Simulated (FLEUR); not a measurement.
**How far to go with the k-point mesh: La (Fm-3m, 1 atom in the cell)**

```
CELL_PARAMETERS angstrom
      0.00000     2.66932     2.66932
      2.66932     0.00000     2.66932
      2.66932     2.66932     0.00000
ATOMIC_POSITIONS crystal
  La 0.00000 0.00000 0.00000
```

Method: LDA (Perdew-Zunger), all-electron FLAPW (FLEUR), scalar-relativistic valence in FLEUR.

Base settings: Kmax = 3.8 1/bohr; GmaxXC = 15.2 1/bohr; xcFunctional = pz; jspins = 1; l_soc = F; mode = hist; fermiSmearingEnergy = 0.00367493 Htr; mesh (inpgen div1-3) = 5 5 5; inpgen gamma flag = false; Gmax = 15.2 1/bohr.

Moved along: kpt_gamma.

The second cell is the first with its lattice scaled by 0.98.

Only quantities that move along the ladder and can be compared are tabulated.

Core times come from one kind of shared machine, to one figure; runs under 30 s give none.

The starting cell comes from a database of computed structures (which also holds hypothetical and non-ambient phases and stackings), without a prior relaxation at this level. Its lattice was rescaled by up to half a per cent. Values depend on the basis (sphere radii, cutoffs, local orbitals), which need not be converged.

| kpt_div | free energy less the last step's (meV/atom) | energy of the compressed cell less the first (meV/atom) | core time / last (rough) |
|---|---|---|---|
| 2 2 2 | -1807.94 | -210.15 | – |
| 4 4 4 | 101.57 | -38.39 | – |
| 5 5 5 | 54.84 | -34.61 | – |
| 7 7 7 | -14.82 | -48.79 | – |
| 9 9 9 | 4.99 | -45.55 | – |
| 11 11 11 | -1.01 | -45.11 | 0.1 |
| 14 14 14 | 0.63 | -45.37 | 0.1 |
| 17 17 17 | -0.11 | -45.79 | 0.3 |
| 21 21 21 | -0.02 | -45.63 | 0.5 |
| 23 23 23 | 0.00 | -45.62 | 0.6 |
| 28 28 28 | 0.00 | -45.62 | 1 |

Coarsest kpt_div that holds the free energy within 2 meV/atom of the last step, with all finer ones: 11 11 11, at about 0.1 of the last step's time; the step before is off by 5.0 meV/atom.

Coarsest kpt_div that holds the energy of the compressed cell less the first within 0.2 meV/atom of the last step, with all finer ones: 17 17 17, at about 0.3 of the last step's time; the step before is off by 0.24 meV/atom.

The energy difference between the two cells stays within 1 meV/atom of the last step's from 9 9 9 on, the total only from 14 14 14 on: much of the error is common to both cells and cancels.
